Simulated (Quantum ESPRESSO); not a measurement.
How far to go with the k-point mesh at a smearing width of 0.05 eV: ZrB2 (P6mm, 3 atoms in the cell)

```
ZrB2
1.0
    1.59292    -2.75903     0.00000
    1.59292     2.75903     0.00000
    0.00000     0.00000     3.54765
Zr B
1 2
Direct
  0.00000   0.00000   0.01409
  0.33333   0.66667   0.50000
  0.66667   0.33333   0.50000
```

Method: PBE, SSSP 1.1.2 precision (PBE) pseudopotentials (plane waves; Quantum ESPRESSO).

Base settings: ecutwfc = 50 Ry; ecutrho = 400 Ry; occupations = smearing; smearing = fd; degauss = 0.0073499 Ry; potentials = {Zr: Zr_pbe_v1.uspp.F.UPF, B: B_pbe_v1.01.uspp.F.UPF}; K_POINTS = automatic 7 7 6 0 0 0; conv_thr = 1e-10 Ry; mixing_beta = 0.4.

In this ladder: degauss = 0.0036749 Ry.

The second cell is the first with its lattice scaled by 0.98.

Only quantities that move along the ladder and can be compared are tabulated.

The count of work is k-points × plane waves × bands × iterations; it is no time. 

The starting cell has typed, rounded lattice constants, without a prior relaxation at this level. Its lattice was rescaled by up to half a per cent. One atom was moved a little off its site on purpose.

```csv
K_POINTS,free energy less the last step's (meV/atom),energy of the compressed cell less the first (meV/atom),pressure (GPa),largest difference of a force vector from the last step's (eV/Å),count of work / last
automatic 4 4 3 0 0 0,15.37,20.70,-2.43,0.025,0.014
automatic 5 5 4 0 0 0,8.19,20.41,-2.49,0.050,0.027
automatic 6 6 5 0 0 0,14.42,20.51,-2.46,0.050,0.037
automatic 7 7 6 0 0 0,1.80,19.91,-2.61,0.016,0.057
automatic 9 9 7 0 0 0,3.00,20.01,-2.58,0.002,0.085
automatic 11 11 8 0 0 0,-1.03,19.74,-2.66,0.009,0.14
automatic 13 13 10 0 0 0,-0.41,19.80,-2.64,0.005,0.22
automatic 16 16 12 0 0 0,-0.45,19.75,-2.65,0.001,0.37
automatic 19 19 15 0 0 0,-0.12,19.79,-2.64,0.001,0.57
automatic 23 23 18 0 0 0,0.00,19.80,-2.64,0.000,1.0
```

Coarsest K_POINTS that holds the free energy within 5 meV/atom of the last step, with all finer ones: automatic 7 7 6 0 0 0, at 0.057 of the last step's count of work; the step before is off by 14 meV/atom.

Coarsest K_POINTS that holds the pressure within 0.1 GPa of the last step, with all finer ones: automatic 7 7 6 0 0 0, at 0.057 of the last step's count of work; the step before is off by 0.18 GPa.

Coarsest K_POINTS that holds the energy of the compressed cell less the first within 0.5 meV/atom of the last step, with all finer ones: automatic 7 7 6 0 0 0, at 0.057 of the last step's count of work; the step before is off by 0.71 meV/atom.

The energy difference between the two cells stays within 1 meV/atom of the last step's from automatic 4 4 3 0 0 0 on, the total only from automatic 13 13 10 0 0 0 on: much of the error is common to both cells and cancels.
